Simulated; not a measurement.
## BeSO4 (I-4, No. 82): smallest direct gap on the k points sampled by level of theory

No measured value is used here.

| level (code) | value (eV) |
|---|---|
| HSE06 | 9.19 |
| PBE0 | … |
| r²SCAN0 | 10.35 |

**Question.** Fill in the missing entries.

**Answer.** 
- PBE0, value (eV): 9.96

At these levels the smallest gap is indirect and lower: HSE06 9.01, PBE0 9.78, r²SCAN0 10.17 eV. Computed values are for a static lattice.  Values are at the PBEsol cell. Cutoffs differ between the levels. The program's density-functional and Hartree–Fock values are scalar-relativistic unless marked +SOC, with PAW data made under PBE.
